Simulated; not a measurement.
Data:

End structure of a constructed model of the (111)B surface of zinc-blende InP (in the relaxation 3 P–Si bonds formed), P-terminated, 2x2 Si adatom at T4 (bottom of the slab: 3 H on 4 bottom sites):

```yaml
crystal:
  lattice:
    - [8.42871, 0.00000, 0.00000]
    - [-4.21436, 7.29948, 0.00000]
    - [0.00000, 0.00000, 31.00000]
  atoms:
    - { symbol: In, position: [0.32883, 0.17117, 0.31642] }
    - { symbol: In, position: [0.84199, 0.17134, 0.31616] }
    - { symbol: In, position: [0.32866, 0.65801, 0.31616] }
    - { symbol: In, position: [0.83240, 0.66760, 0.33690] }
    - { symbol: P, position: [0.16653, 0.33347, 0.34854] }
    - { symbol: P, position: [0.66176, 0.32409, 0.34744] }
    - { symbol: P, position: [0.17591, 0.83824, 0.34744] }
    - { symbol: P, position: [0.66112, 0.83888, 0.34696] }
    - { symbol: In, position: [0.16667, 0.33333, 0.43095] }
    - { symbol: In, position: [0.66667, 0.33333, 0.43095] }
    - { symbol: In, position: [0.16667, 0.83333, 0.43095] }
    - { symbol: In, position: [0.66667, 0.83333, 0.43095] }
    - { symbol: P, position: [0.00000, 0.00000, 0.45870] }
    - { symbol: P, position: [0.50000, 0.00000, 0.45870] }
    - { symbol: P, position: [0.00000, 0.50000, 0.45870] }
    - { symbol: P, position: [0.50000, 0.50000, 0.45870] }
    - { symbol: In, position: [0.98135, 0.99035, 0.54176] }
    - { symbol: In, position: [0.50904, 0.99096, 0.54188] }
    - { symbol: In, position: [0.99975, 0.50025, 0.54350] }
    - { symbol: In, position: [0.50965, 0.51865, 0.54176] }
    - { symbol: P, position: [0.33318, 0.16682, 0.55131] }
    - { symbol: P, position: [0.83420, 0.16839, 0.57469] }
    - { symbol: P, position: [0.33161, 0.66580, 0.57469] }
    - { symbol: P, position: [0.83416, 0.66584, 0.57492] }
    - { symbol: In, position: [0.33312, 0.16688, 0.62945] }
    - { symbol: In, position: [0.82039, 0.14107, 0.66094] }
    - { symbol: In, position: [0.35893, 0.67961, 0.66094] }
    - { symbol: In, position: [0.82034, 0.67966, 0.66110] }
    - { symbol: P, position: [0.18617, 0.31383, 0.67917] }
    - { symbol: P, position: [0.62723, 0.31374, 0.67916] }
    - { symbol: P, position: [0.18626, 0.87277, 0.67916] }
    - { symbol: P, position: [0.66644, 0.83356, 0.69893] }
    - { symbol: H, position: [0.33261, 0.16739, 0.26036] }
    - { symbol: H, position: [0.83663, 0.17187, 0.26009] }
    - { symbol: H, position: [0.32813, 0.66337, 0.26009] }
    - { symbol: Si, position: [0.33328, 0.16672, 0.71615] }
```

Model: 36-atom slab, 14.7 Å thick at the start with caps and adatoms, 3x3x1 mesh, Fermi-Dirac 0.025 eV, dipole correction, single point; on the structure that PBE left under its start's symmetry; spin-polarised, ending with about 1.0 μB a cell; orders that need a larger cell were not tried, no spin-orbit, no U. The program's check for a lower electronic state was not made. In PBE it lies 0.11 eV a 1x1 cell over the lowest computed structure of the same composition (2x2 Si adatom at H3).

Give the highest filled level below the top vacuum level at the level r2SCAN, at the PBE geometry and the start's symmetry.

5.38 eV

Estimate the gap of the slab on its k-mesh that r2SCAN, at the PBE geometry and the start's symmetry returns for this input.

0.42 eV
